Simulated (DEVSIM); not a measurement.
Structure: TiN/SiO2/n-GaAs capacitor, at 300 K.

```csv
layer (left to right),material,thickness (nm),Nd (cm⁻³)
1,SiO2,11.0,-
2,GaAs,2700,5.8e16
```

Metal gate on the left, work function 4.7 eV. Fixed charge at the semiconductor interface -2.5e11 cm⁻² (in units of +e); interface traps 2e12 cm⁻² eV⁻¹, uniform in energy, neutral level at 0.3 of the gap above the valence band.

Constants are typed, rounded textbook-type inputs, not results; the design itself was drawn at random and stands for no fabricated device. Values at 300 K; Nc and Nv go as T^1.5, mobilities as T to minus their exponent, the gap by Varshni's rule with the affinity fixed.

```csv
parameter,SiO2,GaAs
gap (eV),9,1.424
affinity (eV),0.9,4.07
permittivity,3.9,12.9
Nc (cm⁻³),-,4.7e17
Nv (cm⁻³),-,9e18
Varshni α (eV/K),-,0.000541
Varshni β (K),-,204
```

Model (solved in DEVSIM): 1D Poisson equation in equilibrium, Boltzmann statistics, complete ionisation; no quantum confinement or tunnelling. Metal contacts follow the ideal Schottky-Mott rule: no Fermi-level pinning, no interface dipoles.

Base results: minimum of the low-frequency capacitance (μF/cm²) 0.174; flat-band voltage (V) 1.67; capacitance of the dielectric stack (μF/cm²) 0.314.

Task: What follows from this one change: interface trap density 2e+12 → 1e+11 cm^-2 eV^-1?

Result: minimum of the low-frequency capacitance 0.174 → 0.0691 μF/cm²; flat-band voltage 1.67 → 0.75 V; capacitance of the dielectric stack little changed (0.314 μF/cm²).

Task: What follows from this one change: fixed charge -2.5e+11 → 1.76e+12 cm^-2?

Result: minimum of the low-frequency capacitance little changed (0.174 μF/cm²); flat-band voltage 1.67 → 0.64 V; capacitance of the dielectric stack little changed (0.314 μF/cm²).

Task: What follows from this one change: temperature 300 → 400 K?

Result: minimum of the low-frequency capacitance little changed (0.175 μF/cm²); flat-band voltage 1.67 → 1.57 V; capacitance of the dielectric stack little changed (0.314 μF/cm²).
